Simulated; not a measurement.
End structure of the (110) surface of 3C silicon carbide in its 1x1 cell (cut with top plane C + Si, bottom plane C + Si), relaxed from an ideal cut (the real face may reconstruct), outermost plane spacing 1.55 Å in the ideal cut:

```yaml
crystal:
  lattice:
    - [3.09713, 0.00000, 0.00000]
    - [0.00000, 4.38000, 0.00000]
    - [0.00000, 0.00000, 27.00000]
  atoms:
    - { symbol: C, position: [0.00000, 0.73830, 0.29961] }
    - { symbol: Si, position: [0.50000, 0.54391, 0.30858] }
    - { symbol: C, position: [0.50000, 0.23855, 0.35604] }
    - { symbol: Si, position: [0.00000, 0.99440, 0.35460] }
    - { symbol: C, position: [0.00000, 0.74754, 0.41385] }
    - { symbol: Si, position: [0.50000, 0.49736, 0.41439] }
    - { symbol: C, position: [0.50000, 0.24494, 0.47128] }
    - { symbol: Si, position: [0.00000, 0.99501, 0.47117] }
    - { symbol: C, position: [0.00000, 0.74494, 0.52872] }
    - { symbol: Si, position: [0.50000, 0.49501, 0.52883] }
    - { symbol: C, position: [0.50000, 0.24754, 0.58615] }
    - { symbol: Si, position: [0.00000, 0.99736, 0.58561] }
    - { symbol: C, position: [0.00000, 0.73855, 0.64396] }
    - { symbol: Si, position: [0.50000, 0.49440, 0.64540] }
    - { symbol: C, position: [0.50000, 0.23830, 0.70039] }
    - { symbol: Si, position: [0.00000, 0.04391, 0.69142] }
```

Model: 16-atom slab, C8Si8, 10.8 Å thick at the start, 8x6x1 mesh, Fermi-Dirac 0.025 eV, dipole correction, all atoms relaxed; held to the start's symmetry, so lower structures may exist; no spin, no spin-orbit, no U.

Problem. What is the computed surface energy (mean of both faces) (PBE)?

Solution. 2.90 J/m^2

Problem. What electron affinity (the ionisation potential less the bulk band gap) does PBE give?

Solution. 4.67 eV

Problem. What is the computed ionisation potential (bulk valence edge below the top vacuum level) (PBE)?

Solution. 6.04 eV

Problem. What highest filled level below the top vacuum level does PBE give?

Solution. 5.51 eV
